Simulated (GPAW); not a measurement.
## A self-consistent single point of ZrCrF₆ (Fm-3m, 8 atoms in the cell) with GPAW

Method: PBEsol, GPAW PAW datasets PBEsol (made by gpaw-setup) (plane waves; GPAW).

Input as run:

```python
from ase import Atoms
from ase.units import GPa
from gpaw import GPAW, PW, FermiDirac

atoms = Atoms(['Zr', 'Cr', 'F', 'F', 'F', 'F', 'F', 'F'],
              cell=[[0.000000, 4.112657, 4.112657],
                    [4.112657, 0.000000, 4.112657],
                    [4.112657, 4.112657, 0.000000]],
              positions=[[4.112657, 4.112657, 4.112657],
                         [0.000000, 0.000000, 0.000000],
                         [4.112657, 6.133205, 4.112657],
                         [4.112657, 2.092109, 4.112657],
                         [2.092109, 4.112657, 4.112657],
                         [6.133205, 4.112657, 4.112657],
                         [4.112657, 4.112657, 6.133205],
                         [4.112657, 4.112657, 2.092109]],
              pbc=True)

atoms.set_initial_magnetic_moments([0.0, 3.0, 0.0, 0.0, 0.0, 0.0, 0.0, 0.0])

calc = GPAW(spinpol=True,
            mode=PW(900),
            xc='PBEsol',
            kpts=(5, 5, 5),
            occupations=FermiDirac(0.1),
            nbands=-14,
            convergence={'density': 1e-05, 'energy': 1e-05},
            symmetry={'symmorphic': False, 'tolerance': 0.0005},
            maxiter=100)

atoms.calc = calc

energy = atoms.get_potential_energy()
print('Energy (eV):', round(energy, 6))
forces = atoms.get_forces()
print('Forces (eV/Ang):')
print(forces.round(5))
stress = atoms.get_stress()
print('Stress (GPa, Voigt):', (stress / GPa).round(4))
```

The program printed (abridged):

```
Input parameters:
  convergence: {density: 1e-05,
                energy: 1e-05}
  kpts: [5 5 5]
  maxiter: 100
  mode: {ecut: 900.0000000000001,
         name: pw}
  nbands: -14
  occupations: {fixmagmom: False,
                name: fermi-dirac,
                width: 0.1}
  spinpol: True
  symmetry: {symmorphic: False,
             tolerance: 0.0005}
  xc: PBEsol

species:
  Zr:
    name: Zirconium
    Z: 40.0
    valence: 12
    core: 28
    charge: 0.0
    file: Zr.PBEsol.gz

    # Using partial waves for Zr as LCAO basis

  Cr:
    name: Chromium
    Z: 24.0
    valence: 6
    core: 18
    charge: 0.0
    file: Cr.PBEsol.gz

    # Using partial waves for Cr as LCAO basis

  F:
    name: Fluorine
    Z: 9.0
    valence: 7
    core: 2
    charge: 0.0
    file: F.PBEsol.gz

    # Using partial waves for F as LCAO basis

Reference energy: -142627.053861  # eV

Spin-polarized calculation.
Initial magnetic moment: 3.000000

Convergence criteria:
 Maximum [total energy] change in last 3 cyles: 1e-05 eV / valence electron
 Maximum integral of absolute [dens]ity change: 1e-05 electrons / valence electron
 Maximum integral of absolute [eigenst]ate change: 4e-08 eV^2 / valence electron
 Maximum number of scf [iter]ations: 100

Symmetries present (total): 48
Symmetries with fractional translations: 0
125 k-points: 5 x 5 x 5 Monkhorst-Pack grid
10 k-points in the irreducible part of the Brillouin zone
       k-points in crystal coordinates                weights
   0:     0.00000000    0.00000000    0.00000000          1/125
   1:     0.20000000    0.20000000    0.00000000          6/125
   2:     0.20000000    0.20000000    0.20000000          8/125
   [... 7 lines left out ...]

Wave functions: Plane wave expansion
  Cutoff energy: 900.000 eV
  Number of coefficients (min, max): 8502, 8609
  Pulay-stress correction: 0.000000 eV/Ang^3 (de/decut=0.000000)

Occupation numbers: Fermi-Dirac:
  width: 0.1000  # eV

Eigensolver

Densities:
  Coarse grid: 42*42*42 grid
  Fine grid: 84*84*84 grid
  Total Charge: 0.000000

Density mixing:
  Method: difference
  Backend: pulay
  Linear mixing parameter: 0.05
  old densities: 5
  Damping of long wavelength oscillations: 50

Hamiltonian:
  XC and Coulomb potentials evaluated on a 84*84*84 grid
  External potential:
    NoExternalPotential

XC parameters: PBEsol with 2 nearest neighbor stencil

Number of atoms: 8
Number of atomic orbitals: 46
Number of bands in calculation: 45
Number of valence electrons: 60
Bands to converge: occupied

Density initialized from atomic densities
  45 bands from LCAO basis set

Atomic positions and initial magnetic moments

Positions:
   0 Zr     4.112657    4.112657    4.112657    ( 0.0000,  0.0000,  0.0000)
   1 Cr     0.000000    0.000000    0.000000    ( 0.0000,  0.0000,  3.0000)
   2 F      4.112657    6.133205    4.112657    ( 0.0000,  0.0000,  0.0000)
   3 F      4.112657    2.092109    4.112657    ( 0.0000,  0.0000,  0.0000)
   4 F      2.092109    4.112657    4.112657    ( 0.0000,  0.0000,  0.0000)
   5 F      6.133205    4.112657    4.112657    ( 0.0000,  0.0000,  0.0000)
   6 F      4.112657    4.112657    6.133205    ( 0.0000,  0.0000,  0.0000)
   7 F      4.112657    4.112657    2.092109    ( 0.0000,  0.0000,  0.0000)

Unit cell:
           periodic     x           y           z      points  spacing
  1. axis:    yes    0.000000    4.112657    4.112657    42     0.1131
  2. axis:    yes    4.112657    0.000000    4.112657    42     0.1131
  3. axis:    yes    4.112657    4.112657    0.000000    42     0.1131

  Lengths:   5.816175   5.816175   5.816175
  Angles:   60.000000  60.000000  60.000000

Effective grid spacing dv^(1/3) = 0.1234

     iter     time        total  log10-change:  magmom
                         energy   eigst   dens
iter:   1 --:--:--   -57.820084                   +2.9826
iter:   2 --:--:--   -57.650541   -0.86  -1.11    +3.6944
iter:   3 --:--:--   -55.012765   -0.48  -1.15    +4.0033
iter:   4 --:--:--   -54.921765   -1.17  -1.41    +4.0028
iter:   5 --:--:--   -55.391348   -1.16  -1.50    +4.0007
iter:   6 --:--:--   -55.126281   -0.85  -1.73    +4.0009
iter:   7 --:--:--   -55.142748   -1.84  -1.87    +4.0012
iter:   8 --:--:--   -54.925094   -1.65  -1.82    +3.9996
iter:   9 --:--:--   -54.930564   -3.39  -2.33    +3.9985
iter:  10 --:--:--   -54.916362   -2.35  -2.39    +3.9992
iter:  11 --:--:--   -54.915814   -3.97  -3.19    +3.9997
iter:  12 --:--:--   -54.915704   -4.58  -3.34    +3.9999
iter:  13 --:--:--   -54.915799c  -4.44  -3.33    +4.0000
iter:  14 --:--:--   -54.915729c  -5.23  -3.59    +4.0000
iter:  15 --:--:--   -54.915710c  -5.55  -3.88    +4.0000
iter:  16 --:--:--   -54.915712c  -6.28  -4.23    +4.0000
iter:  17 --:--:--   -54.915705c  -6.13  -4.24    +4.0000
iter:  18 --:--:--   -54.915705c  -6.92  -4.52    +4.0000
iter:  19 --:--:--   -54.915707c  -7.27  -4.57    +4.0000
iter:  20 --:--:--   -54.915706c  -7.59c -4.67    +4.0000
iter:  21 --:--:--   -54.915706c  -7.70c -4.70    +4.0000
iter:  22 --:--:--   -54.915706c  -8.04c -5.21c   +4.0000

Converged after 22 iterations.

Dipole moment: (0.000000, 0.000000, 0.000000) |e|*Ang

Total magnetic moment: (0.000000, 0.000000, 3.999993)
Local magnetic moments:
   0 Zr ( 0.000000,  0.000000,  0.063126)
   1 Cr ( 0.000000,  0.000000,  3.486342)
   2 F  ( 0.000000,  0.000000,  0.006963)
   3 F  ( 0.000000,  0.000000,  0.006963)
   4 F  ( 0.000000,  0.000000,  0.006963)
   5 F  ( 0.000000,  0.000000,  0.006963)
   6 F  ( 0.000000,  0.000000,  0.006963)
   7 F  ( 0.000000,  0.000000,  0.006963)

Energy contributions relative to reference atoms: (reference = -142627.053861)

Kinetic:        +40.135583
Potential:      -50.163759
External:        +0.000000
XC:             -45.177210
Entropy (-ST):   -0.109752
Local:           +0.344555
SIC:             +0.000000
--------------------------
Free energy:    -54.970582
Extrapolated:   -54.915706

Spin contamination: 0.021803 electrons
Showing only first 2 kpts
                      Up                     Down
 Kpt  Band  Eigenvalues  Occupancy  Eigenvalues  Occupancy
  0    28      1.37068    1.00000      4.04925    0.00001
  0    29      1.37068    1.00000      4.04925    0.00001
  0    30      1.37068    1.00000      4.04925    0.00001
  0    31      2.65603    0.94152      5.21291    0.00000

  1    28      1.37478    1.00000      4.06263    0.00001
  1    29      1.50569    1.00000      4.30506    0.00000
  1    30      1.50569    1.00000      4.30506    0.00000
  1    31      2.65889    0.93992      5.36674    0.00000

Fermi level: 2.93391

No gap
No difference between direct/indirect transitions
Energy (eV): -54.915706

Forces in eV/Ang:
  0 Zr    0.00000   -0.00000   -0.00000
  1 Cr    0.00000   -0.00000   -0.00000
  2 F    -0.00000   -0.17372   -0.00000
  3 F     0.00000    0.17372    0.00000
  4 F     0.17372   -0.00000   -0.00000
  5 F    -0.17372    0.00000    0.00000
  6 F     0.00000    0.00000   -0.17372
  7 F    -0.00000    0.00000    0.17372

Stress tensor:
     0.022795     0.000000     0.000000
     0.000000     0.022795    -0.000000
     0.000000    -0.000000     0.022795
Stress (GPa, Voigt): [ 3.6521  3.6521  3.6521 -0.      0.      0.    ]
```

The run converged in 22 iterations. GPAW prints stress with tension positive.

The starting cell comes from a database of computed structures (which also holds hypothetical and non-ambient phases and stackings), without a prior relaxation at this level. Its lattice was rescaled by a random factor within 2.5 % of one. With one magnetic atom in the cell only a parallel order is possible. The missing gap belongs to this cubic cell: high-spin Cr²⁺ (d⁴) sits in a regular octahedron with a half-filled e_g level, and a Jahn–Teller distortion, which could open a gap, is excluded by the symmetry.

Cost on one core of a shared machine: roughly 3 min.
